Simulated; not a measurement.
Start from TiB$_{2}$ (space group P6/mmm, No. 191; a = 3.0174 Å, c = 3.1851 Å). Axes: x lies along a and z along c of the hexagonal cell.

The values are results of PBEsol, PAW, 420 eV (scalar-relativistic without spin-orbit coupling), not measurements.

Now apply this change: every lattice vector is stretched by 1.00 %, atoms relaxed at fixed cell.

Problem. Predict the stress tensor and what it implies for the stiffness.

Solution. Stress of the strained cell less that of the base (GPa, compression positive):
```
   -8.1     0.0     0.0
    0.0    -8.1     0.0
    0.0     0.0    -6.5
```

Then B = −ΔP/(ΔV/V₀) with ΔV/V₀ = 0.0303 gives secant stiffness values (nonlinear terms included at this strain): B (at held cell shape, above the free-shape value) ≈ 249 GPa.

As a check, the harmonic strain energy −½ V₀ Δσ:ε is 5.9 meV/atom; the computed energy rise is 6.1 meV/atom.

The mesh was chosen for an insulator and is coarse for the gapless case. No phonon test of stability was made. All final runs are without spin polarisation.
